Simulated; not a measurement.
Start of a relaxation of A15 W (1 1 0) on alpha cristobalite (1 0 0) (film strained to the substrate, faces as cut), prepared with a machine-learned potential:

```yaml
crystal:
  lattice:
    - [7.09880, 0.00000, -0.09935]
    - [0.00000, 5.08305, -0.00208]
    - [2.56017, -0.43399, 27.56325]
  atoms:
    - { symbol: Si, position: [0.68214, 0.78410, 0.15850] }
    - { symbol: Si, position: [0.21822, 0.19614, 0.04525] }
    - { symbol: Si, position: [0.43570, 0.28187, 0.14227] }
    - { symbol: Si, position: [0.94407, 0.69574, 0.06500] }
    - { symbol: O, position: [0.86810, 0.71060, 0.12261] }
    - { symbol: O, position: [0.51085, 0.57948, 0.15044] }
    - { symbol: O, position: [0.36353, 0.25402, 0.08834] }
    - { symbol: O, position: [0.60961, 0.07881, 0.14733] }
    - { symbol: O, position: [0.11377, 0.91236, 0.05826] }
    - { symbol: O, position: [0.76301, 0.72850, 0.03284] }
    - { symbol: O, position: [0.04303, 0.40960, 0.05406] }
    - { symbol: O, position: [0.26004, 0.22219, 0.18145] }
    - { symbol: Si, position: [0.62533, 0.81141, 0.34354] }
    - { symbol: Si, position: [0.15567, 0.21209, 0.23578] }
    - { symbol: Si, position: [0.38369, 0.30889, 0.32844] }
    - { symbol: Si, position: [0.89989, 0.71250, 0.25113] }
    - { symbol: O, position: [0.80635, 0.73224, 0.30650] }
    - { symbol: O, position: [0.45031, 0.61075, 0.33692] }
    - { symbol: O, position: [0.30731, 0.28374, 0.27480] }
    - { symbol: O, position: [0.56131, 0.11020, 0.33250] }
    - { symbol: O, position: [0.07569, 0.91616, 0.24406] }
    - { symbol: O, position: [0.73899, 0.77592, 0.21411] }
    - { symbol: O, position: [0.97892, 0.41612, 0.24003] }
    - { symbol: O, position: [0.21692, 0.23422, 0.36908] }
    - { symbol: Si, position: [0.58558, 0.81413, 0.52964] }
    - { symbol: Si, position: [0.09577, 0.21856, 0.42086] }
    - { symbol: Si, position: [0.34408, 0.30147, 0.51217] }
    - { symbol: Si, position: [0.84540, 0.71565, 0.43455] }
    - { symbol: O, position: [0.76403, 0.71550, 0.49102] }
    - { symbol: O, position: [0.40904, 0.60676, 0.51842] }
    - { symbol: O, position: [0.22300, 0.29683, 0.46482] }
    - { symbol: O, position: [0.52283, 0.09834, 0.50295] }
    - { symbol: O, position: [0.02167, 0.91894, 0.42812] }
    - { symbol: O, position: [0.68327, 0.79699, 0.39916] }
    - { symbol: O, position: [0.91740, 0.41873, 0.42043] }
    - { symbol: O, position: [0.21605, 0.20286, 0.56014] }
    - { symbol: W, position: [0.01747, 0.67611, 0.64224] }
    - { symbol: W, position: [0.74272, 0.67804, 0.70745] }
    - { symbol: W, position: [0.24763, 0.17785, 0.63410] }
    - { symbol: W, position: [0.47875, 0.17377, 0.70556] }
    - { symbol: W, position: [0.63962, 0.91820, 0.61504] }
    - { symbol: W, position: [0.65025, 0.42060, 0.62005] }
    - { symbol: W, position: [0.88671, 0.17149, 0.67307] }
    - { symbol: W, position: [0.36398, 0.67427, 0.67084] }
    - { symbol: W, position: [0.46634, 0.67774, 0.77171] }
    - { symbol: W, position: [0.19933, 0.68299, 0.83864] }
    - { symbol: W, position: [0.71735, 0.17954, 0.77159] }
    - { symbol: W, position: [0.94788, 0.18337, 0.83835] }
    - { symbol: W, position: [0.10493, 0.92670, 0.73950] }
    - { symbol: W, position: [0.10466, 0.42698, 0.73893] }
    - { symbol: W, position: [0.33407, 0.18050, 0.80466] }
    - { symbol: W, position: [0.83366, 0.68092, 0.80516] }
    - { symbol: W, position: [0.92016, 0.68885, 0.90326] }
    - { symbol: W, position: [0.63663, 0.69692, 0.96757] }
    - { symbol: W, position: [0.18907, 0.18839, 0.90275] }
    - { symbol: W, position: [0.43444, 0.19988, 0.96758] }
    - { symbol: W, position: [0.56363, 0.93652, 0.87160] }
    - { symbol: W, position: [0.56367, 0.43650, 0.87127] }
    - { symbol: W, position: [0.79800, 0.19423, 0.93503] }
    - { symbol: W, position: [0.29468, 0.69194, 0.93566] }
```

Computed with PBE (plane waves to 420 eV, PAW). Scalar-relativistic, without spin–orbit coupling; the runs are not spin-polarised. Its k-point mesh 4×5×1, Fermi–Dirac width 0.05 eV.

Held fixed: cell quantities a, b, gamma; free forces relaxed under 0.04 eV/Å.

Task: What does it relax into, and how much energy is released?

Result: The energy falls by 2.224 eV, and the end has space group P1.

```yaml
crystal:
  lattice:
    - [7.09690, -0.00052, -0.19189]
    - [-0.00109, 5.08275, -0.05501]
    - [2.19483, -0.72173, 27.18066]
  atoms:
    - { symbol: Si, position: [0.69726, 0.74275, 0.14813] }
    - { symbol: Si, position: [0.20733, 0.15240, 0.03959] }
    - { symbol: Si, position: [0.44305, 0.23673, 0.13792] }
    - { symbol: Si, position: [0.94848, 0.64547, 0.05813] }
    - { symbol: O, position: [0.90015, 0.69232, 0.11705] }
    - { symbol: O, position: [0.53660, 0.52834, 0.13435] }
    - { symbol: O, position: [0.30217, 0.18252, 0.09374] }
    - { symbol: O, position: [0.61807, 0.02964, 0.13524] }
    - { symbol: O, position: [0.11861, 0.83927, 0.03650] }
    - { symbol: O, position: [0.74696, 0.71244, 0.03362] }
    - { symbol: O, position: [0.00945, 0.33964, 0.04514] }
    - { symbol: O, position: [0.32450, 0.21461, 0.19003] }
    - { symbol: Si, position: [0.65536, 0.78531, 0.33640] }
    - { symbol: Si, position: [0.16630, 0.18423, 0.23419] }
    - { symbol: Si, position: [0.40310, 0.27581, 0.33008] }
    - { symbol: Si, position: [0.91251, 0.68031, 0.24160] }
    - { symbol: O, position: [0.83248, 0.70212, 0.29876] }
    - { symbol: O, position: [0.48399, 0.57434, 0.33330] }
    - { symbol: O, position: [0.26129, 0.25093, 0.28584] }
    - { symbol: O, position: [0.57918, 0.07170, 0.32140] }
    - { symbol: O, position: [0.08645, 0.88449, 0.23305] }
    - { symbol: O, position: [0.73993, 0.73690, 0.20627] }
    - { symbol: O, position: [0.99008, 0.38359, 0.22879] }
    - { symbol: O, position: [0.28682, 0.20704, 0.38073] }
    - { symbol: Si, position: [0.60215, 0.75512, 0.52998] }
    - { symbol: Si, position: [0.13419, 0.24322, 0.42650] }
    - { symbol: Si, position: [0.34708, 0.21648, 0.52033] }
    - { symbol: Si, position: [0.87432, 0.73687, 0.43289] }
    - { symbol: O, position: [0.77041, 0.70723, 0.48699] }
    - { symbol: O, position: [0.51506, 0.43271, 0.53697] }
    - { symbol: O, position: [0.24543, 0.34083, 0.47485] }
    - { symbol: O, position: [0.43900, 0.93056, 0.50357] }
    - { symbol: O, position: [0.03377, 0.96380, 0.43698] }
    - { symbol: O, position: [0.72422, 0.80764, 0.39242] }
    - { symbol: O, position: [0.97596, 0.45988, 0.41537] }
    - { symbol: O, position: [0.19775, 0.19413, 0.56748] }
    - { symbol: W, position: [0.97996, 0.70619, 0.64606] }
    - { symbol: W, position: [0.71517, 0.72010, 0.71079] }
    - { symbol: W, position: [0.20346, 0.20215, 0.63805] }
    - { symbol: W, position: [0.45398, 0.22248, 0.70855] }
    - { symbol: W, position: [0.62412, 0.92952, 0.62002] }
    - { symbol: W, position: [0.59770, 0.43432, 0.61390] }
    - { symbol: W, position: [0.85124, 0.21772, 0.67539] }
    - { symbol: W, position: [0.33951, 0.70994, 0.67390] }
    - { symbol: W, position: [0.44355, 0.73393, 0.77551] }
    - { symbol: W, position: [0.18726, 0.74571, 0.84425] }
    - { symbol: W, position: [0.69521, 0.23241, 0.77454] }
    - { symbol: W, position: [0.93223, 0.24635, 0.84152] }
    - { symbol: W, position: [0.08191, 0.97741, 0.74293] }
    - { symbol: W, position: [0.08124, 0.47614, 0.74257] }
    - { symbol: W, position: [0.31640, 0.24006, 0.80883] }
    - { symbol: W, position: [0.81717, 0.73940, 0.80820] }
    - { symbol: W, position: [0.90964, 0.76007, 0.90675] }
    - { symbol: W, position: [0.63692, 0.75525, 0.97280] }
    - { symbol: W, position: [0.17540, 0.26285, 0.90747] }
    - { symbol: W, position: [0.43763, 0.25839, 0.96609] }
    - { symbol: W, position: [0.55303, 0.00185, 0.87427] }
    - { symbol: W, position: [0.55293, 0.50567, 0.87394] }
    - { symbol: W, position: [0.80216, 0.25901, 0.94046] }
    - { symbol: W, position: [0.27894, 0.76648, 0.94622] }
```
